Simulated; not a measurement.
Input:

```yaml
crystal:
  lattice:
    - [0.00000, 3.14437, 3.14437]
    - [3.14437, 0.00000, 3.14437]
    - [3.14437, 3.14437, 0.00000]
  atoms:
    - { symbol: Mg, position: [0.75000, 0.75000, 0.75000] }
    - { symbol: Mg, position: [0.25000, 0.25000, 0.25000] }
    - { symbol: Ge, position: [0.00000, 0.00000, 0.00000] }
```

The numbers are results of PBEsol with spin-orbit coupling, rigid bands (plane waves, PAW), not measurements. Condition of this run: hydrostatic pressure 2 GPa (the target of the relaxation). Cell: cell and atoms relaxed with PBEsol, then loaded as said.

### Question
Is this a good metal at this level?

### Answer
No gap shows at this level, but r2SCAN opens one on the same cell, so the missing gap may be the functional's error (that test had no spin-orbit coupling). N(E_F) = 0.052 states/eV a cell at 300 K and the Drude plasma energy along the best axis is 0.34 eV, against 9 to 13 eV for Cu, Ag and Al at such levels.
